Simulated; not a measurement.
# A computed series for SrO: response to strain

Base system: SrO in the rock salt structure (space group Fm-3m, No. 225; a = 5.1949 Å). Axes: x, y, z lie along the cube axes.

Strains are applied to the cell and any free atomic positions relax.

Level of theory: PBE, PAW, cutoff 420 eV, spin-orbit coupling left out.

Notes on the quantities. energy relative to the base: free energy F; pressure: mean of the normal stresses, compression positive.

```csv
case,energy relative to the base,smallest direct gap,band gap,pressure
base,0 meV/atom,3.42 eV,3.33 eV,0.00 GPa
tensor shear ε_xy = +1.43 %,+2.4 meV/atom,3.38 eV,3.29 eV,0.00 GPa
tensor shear ε_xy = +2.00 %,+4.8 meV/atom,3.36 eV,3.27 eV,-0.01 GPa
tensor shear ε_xy = +1.71 %,___,___,___,0.00 GPa
tensor shear ε_xy = +0.57 %,+0.4 meV/atom,3.41 eV,3.31 eV,0.00 GPa
tensor shear ε_xy = +0.86 %,+0.9 meV/atom,3.40 eV,3.30 eV,0.00 GPa
```

Q: What belongs in the blanks?

A: 
- tensor shear ε_xy = +1.71 %, energy relative to the base: +3.5 meV/atom
- tensor shear ε_xy = +1.71 %, smallest direct gap: 3.37 eV
- tensor shear ε_xy = +1.71 %, band gap: 3.28 eV

Stability against distortions was not tested.
